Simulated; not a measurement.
## The (111)B surface of zinc-blende ZnS, S-terminated, ideal S-terminated 1x1 (bottom of the slab: 2 H on 4 bottom sites)

These are PBE (plane waves to 420 eV, PAW) values and carry that method's errors.

Slab: a 2x2 cell of 34 atoms, 11.8 Å thick at the start with caps and adatoms (thin: gaps and levels are the slab's own); k 3x3x1, smearing 0.025 eV, dipole-corrected; 8 atoms held, the rest relaxed; start symmetry kept, larger cells not searched; no spin (no spin-polarised run to compare, though such a face may carry moments), no spin-orbit, no U. The slab shows no gap over 0.04 eV on its mesh. It is one candidate, not shown to be the stable structure of the face.

```yaml
work_function_of_the_top_face: 6.95 eV
energy_released_by_relaxation: 1.09 eV  # whole 2x2 slab, both faces; the largest shifts (up to 0.53 Å) are at the partly H-capped bottom, not at the S face
cost: around 11 core-minutes (rough)
```
